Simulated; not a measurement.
## Response to strain in MoTe2

Base system: MoTe$_{2}$ in the 2H-MoS2 type structure (space group P6_3/mmc, No. 194; a = 3.497 Å, c = 13.697 Å; layered, stacked along the Cartesian z axis). Axes: x lies along a and z along c of the hexagonal cell.

Strains are applied to the cell and any free atomic positions relax.

All numbers come from PBE-D3(BJ) (PAW; 420 eV plane waves; no spin-orbit coupling), earlier PAW set.

Candidates:
(a) strain tensor (xx, yy, zz, yz, xz, xy) = (−1.97, −1.27, +0.41, +0.44, −1.74, −0.23) %
(b) tensor shear ε_yz = −0.45 %
(c) strain tensor (xx, yy, zz, yz, xz, xy) = (+0.70, −1.58, +0.75, −2.79, −0.73, +1.43) %
(d) isotropic strain −2.54 %
(e) isotropic strain −0.62 %

Notes on the quantities. energy relative to the base: free energy F.

### Question
Order them by energy relative to the base, lowest first.

### Answer
(b) tensor shear ε_yz = −0.45 % (+0.2 meV/atom), (e) isotropic strain −0.62 % (+1.4 meV/atom), (a) strain tensor (xx, yy, zz, yz, xz, xy) = (−1.97, −1.27, +0.41, +0.44, −1.74, −0.23) % (+10 meV/atom), (c) strain tensor (xx, yy, zz, yz, xz, xy) = (+0.70, −1.58, +0.75, −2.79, −0.73, +1.43) % (+13 meV/atom), (d) isotropic strain −2.54 % (+25 meV/atom)

Whether these cells are dynamically stable was not tested. The program warned that a D3 coordination switch lies within reach, so dispersion energies are less smooth here.
